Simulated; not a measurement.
Step 4 of a relaxation of a melt-quenched model of amorphous Si$_{24}$O$_{49}$K$_{2}$. It is a model cell: composition and starting density were chosen by hand, and all elements were melted together.

```xyz
75
Lattice="10.4786 0.2754 -0.0111 0.2754 10.5411 0.1061 -0.0111 0.1061 10.3197" Properties=species:S:1:pos:R:3 pbc="T T T"
Si     4.8101     7.3742     4.3565
Si     1.6816     7.4692     0.6953
Si    10.4328    10.1983     0.6359
Si     5.2557     8.8531     6.8755
Si     1.6601     3.4140     0.3646
Si     7.0127     8.1195     9.1976
Si     9.3335     7.4914     7.4298
Si     8.1046     2.5988     3.8847
Si     2.7158     3.7067     7.0153
Si     7.4056     4.5488     8.0886
Si     7.1786     1.9491     6.8498
Si     3.2422     5.5508     9.5941
Si     8.9302    10.2661     8.4914
Si     4.3729     1.1263     7.5947
Si     3.7090     9.3457     2.2780
Si     4.0736     1.4144     0.3836
Si     5.4982     3.5825     2.2480
Si     3.2244     4.6356     4.1238
Si     9.0928    10.1161     3.2360
Si     6.1730     5.6932     0.1870
Si     1.0100     0.2266     3.0782
Si     0.1009     4.5309     7.9974
Si     7.5031     8.1039     5.1129
Si     0.6026     3.1843     3.2351
O     10.5946     6.4687     7.6657
O      6.6331     5.4282     7.0755
O      6.7451     7.2594     0.3135
O      0.6273     0.3356     1.4771
O      9.5493     0.5072     9.5160
O      6.4318     7.0365     4.4659
O      1.0869     3.8331     6.8826
O      1.1391     1.7155     3.7215
O      3.1792     4.6885     8.2208
O      7.7676     2.5586     5.4617
O      7.2328     4.8816     9.7396
O      8.2252     0.7448     7.2228
O      9.8020     9.0624     7.7305
O      5.6585     1.3743     6.6298
O      4.6308     1.1688     9.2059
O      8.7733     7.4250     5.8900
O      7.0315     2.9262     8.1059
O      3.4302     4.2204     5.6680
O      9.0641     4.3698     7.8822
O      9.2190     9.7168     1.6457
O      2.8270     4.5407     0.5726
O      1.6229     4.3468     3.7935
O      8.1862     7.2106     8.5262
O      4.7917     8.5697     3.2295
O      0.8159     6.5710     1.6267
O      2.3051     6.8850     9.6004
O      5.1008     2.4801     1.0993
O      9.4711     3.5343     3.6367
O      6.8371     3.2059     3.0843
O      3.7609     6.1895     3.9535
O     10.5967    10.1495     3.9096
O      5.6365     8.1971     8.3177
O      4.3208    10.5638     1.3622
O      0.7964     8.8179    10.3180
O      4.1975     3.7004     3.2176
O      2.9965     8.2389     1.3548
O      2.5486     2.0284     0.1826
O      2.6967    10.0152     3.3883
O      8.1683     8.9612     3.8913
O      6.6725     9.1348     6.0929
O      4.3387     7.9351     5.8598
O      7.6362     9.6271     9.2849
O      4.7630     5.9845     9.7591
O      0.6315     3.2627     1.6099
O      8.2323     1.0803     3.2875
O      5.9182     5.0631     1.6657
O      3.1498     2.1444     7.2448
O      0.7167     4.0322     9.4426
O      4.2549    10.1126     7.2587
K      8.9637     6.3497     2.2297
K      1.9030     8.5691     7.5323
```

All values below come from PBE, scalar-relativistic without spin-orbit coupling (plane waves to 420 eV, PAW). Sampling: the zone centre alone; Fermi-Dirac width 0.02 eV; no spin polarisation.

Q: What forces act on the atoms?

A: 
```json
[
 {"atom": "Si1", "Fx": "-0.09", "Fy": "0.08", "Fz": "0.01"},
 {"atom": "Si2", "Fx": "0.02", "Fy": "-0.05", "Fz": "-0.04"},
 {"atom": "Si3", "Fx": "-0.02", "Fy": "-0.01", "Fz": "-0.02"},
 {"atom": "Si4", "Fx": "-0.18", "Fy": "-0.08", "Fz": "0.12"},
 {"atom": "Si5", "Fx": "0.03", "Fy": "-0.02", "Fz": "0.00"},
 {"atom": "Si6", "Fx": "-0.11", "Fy": "-0.08", "Fz": "0.04"},
 {"atom": "Si7", "Fx": "-0.13", "Fy": "-0.05", "Fz": "0.01"},
 {"atom": "Si8", "Fx": "-0.08", "Fy": "-0.01", "Fz": "-0.05"},
 {"atom": "Si9", "Fx": "0.04", "Fy": "-0.03", "Fz": "-0.07"},
 {"atom": "Si10", "Fx": "0.08", "Fy": "-0.14", "Fz": "0.22"},
 {"atom": "Si11", "Fx": "-0.06", "Fy": "-0.12", "Fz": "-0.04"},
 {"atom": "Si12", "Fx": "-0.01", "Fy": "0.05", "Fz": "0.08"},
 {"atom": "Si13", "Fx": "-0.04", "Fy": "0.12", "Fz": "0.06"},
 {"atom": "Si14", "Fx": "-0.06", "Fy": "-0.09", "Fz": "-0.05"},
 {"atom": "Si15", "Fx": "-0.04", "Fy": "-0.06", "Fz": "0.08"},
 {"atom": "Si16", "Fx": "-0.07", "Fy": "0.03", "Fz": "-0.08"},
 {"atom": "Si17", "Fx": "0.07", "Fy": "0.09", "Fz": "-0.02"},
 {"atom": "Si18", "Fx": "0.03", "Fy": "0.09", "Fz": "-0.03"},
 {"atom": "Si19", "Fx": "-0.06", "Fy": "0.08", "Fz": "-0.03"},
 {"atom": "Si20", "Fx": "0.02", "Fy": "0.04", "Fz": "0.07"},
 {"atom": "Si21", "Fx": "0.08", "Fy": "-0.02", "Fz": "-0.04"},
 {"atom": "Si22", "Fx": "0.07", "Fy": "0.00", "Fz": "0.08"},
 {"atom": "Si23", "Fx": "-0.07", "Fy": "0.03", "Fz": "0.04"},
 {"atom": "Si24", "Fx": "0.00", "Fy": "-0.03", "Fz": "-0.08"},
 {"atom": "O25", "Fx": "0.00", "Fy": "0.03", "Fz": "0.02"},
 {"atom": "O26", "Fx": "-0.07", "Fy": "0.09", "Fz": "-0.12"},
 {"atom": "O27", "Fx": "0.03", "Fy": "0.04", "Fz": "-0.05"},
 {"atom": "O28", "Fx": "-0.04", "Fy": "0.03", "Fz": "0.02"},
 {"atom": "O29", "Fx": "-0.01", "Fy": "0.00", "Fz": "0.04"},
 {"atom": "O30", "Fx": "0.05", "Fy": "0.02", "Fz": "-0.02"},
 {"atom": "O31", "Fx": "-0.07", "Fy": "-0.06", "Fz": "-0.01"},
 {"atom": "O32", "Fx": "-0.02", "Fy": "0.01", "Fz": "0.05"},
 {"atom": "O33", "Fx": "-0.05", "Fy": "0.01", "Fz": "-0.01"},
 {"atom": "O34", "Fx": "0.04", "Fy": "0.09", "Fz": "0.03"},
 {"atom": "O35", "Fx": "0.10", "Fy": "-0.06", "Fz": "-0.04"},
 {"atom": "O36", "Fx": "-0.03", "Fy": "-0.09", "Fz": "-0.06"},
 {"atom": "O37", "Fx": "-0.09", "Fy": "-0.03", "Fz": "-0.02"},
 {"atom": "O38", "Fx": "0.10", "Fy": "0.04", "Fz": "0.05"},
 {"atom": "O39", "Fx": "0.05", "Fy": "-0.02", "Fz": "0.01"},
 {"atom": "O40", "Fx": "0.02", "Fy": "-0.04", "Fz": "-0.01"},
 {"atom": "O41", "Fx": "0.02", "Fy": "0.11", "Fz": "-0.02"},
 {"atom": "O42", "Fx": "0.07", "Fy": "0.04", "Fz": "0.05"},
 {"atom": "O43", "Fx": "-0.05", "Fy": "0.03", "Fz": "-0.10"},
 {"atom": "O44", "Fx": "0.00", "Fy": "-0.04", "Fz": "0.02"},
 {"atom": "O45", "Fx": "-0.02", "Fy": "-0.02", "Fz": "-0.05"},
 {"atom": "O46", "Fx": "0.01", "Fy": "-0.02", "Fz": "0.01"},
 {"atom": "O47", "Fx": "0.13", "Fy": "0.02", "Fz": "0.00"},
 {"atom": "O48", "Fx": "0.02", "Fy": "-0.03", "Fz": "-0.01"},
 {"atom": "O49", "Fx": "-0.01", "Fy": "0.00", "Fz": "0.03"},
 {"atom": "O50", "Fx": "-0.01", "Fy": "0.01", "Fz": "0.05"},
 {"atom": "O51", "Fx": "0.04", "Fy": "-0.04", "Fz": "0.05"},
 {"atom": "O52", "Fx": "-0.01", "Fy": "0.00", "Fz": "0.02"},
 {"atom": "O53", "Fx": "0.03", "Fy": "-0.05", "Fz": "-0.02"},
 {"atom": "O54", "Fx": "0.02", "Fy": "-0.08", "Fz": "0.06"},
 {"atom": "O55", "Fx": "-0.01", "Fy": "-0.04", "Fz": "0.04"},
 {"atom": "O56", "Fx": "0.01", "Fy": "0.04", "Fz": "0.01"},
 {"atom": "O57", "Fx": "0.08", "Fy": "0.04", "Fz": "0.06"},
 {"atom": "O58", "Fx": "0.05", "Fy": "0.03", "Fz": "-0.02"},
 {"atom": "O59", "Fx": "-0.09", "Fy": "-0.07", "Fz": "-0.03"},
 {"atom": "O60", "Fx": "0.01", "Fy": "0.04", "Fz": "-0.10"},
 {"atom": "O61", "Fx": "0.00", "Fy": "-0.02", "Fz": "0.05"},
 {"atom": "O62", "Fx": "-0.03", "Fy": "0.03", "Fz": "-0.06"},
 {"atom": "O63", "Fx": "0.00", "Fy": "-0.01", "Fz": "0.00"},
 {"atom": "O64", "Fx": "0.06", "Fy": "0.02", "Fz": "-0.04"},
 {"atom": "O65", "Fx": "0.02", "Fy": "-0.05", "Fz": "-0.06"},
 {"atom": "O66", "Fx": "0.08", "Fy": "0.02", "Fz": "0.02"},
 {"atom": "O67", "Fx": "0.05", "Fy": "0.03", "Fz": "-0.10"},
 {"atom": "O68", "Fx": "0.01", "Fy": "0.06", "Fz": "0.03"},
 {"atom": "O69", "Fx": "0.10", "Fy": "-0.01", "Fz": "0.05"},
 {"atom": "O70", "Fx": "-0.11", "Fy": "-0.02", "Fz": "0.04"},
 {"atom": "O71", "Fx": "-0.11", "Fy": "-0.02", "Fz": "0.08"},
 {"atom": "O72", "Fx": "-0.04", "Fy": "-0.02", "Fz": "-0.04"},
 {"atom": "O73", "Fx": "0.00", "Fy": "0.08", "Fz": "-0.07"},
 {"atom": "K74", "Fx": "-0.04", "Fy": "-0.01", "Fz": "-0.04"},
 {"atom": "K75", "Fx": "0.30", "Fy": "0.04", "Fz": "-0.02"}
]
```
(forces in eV/Å)
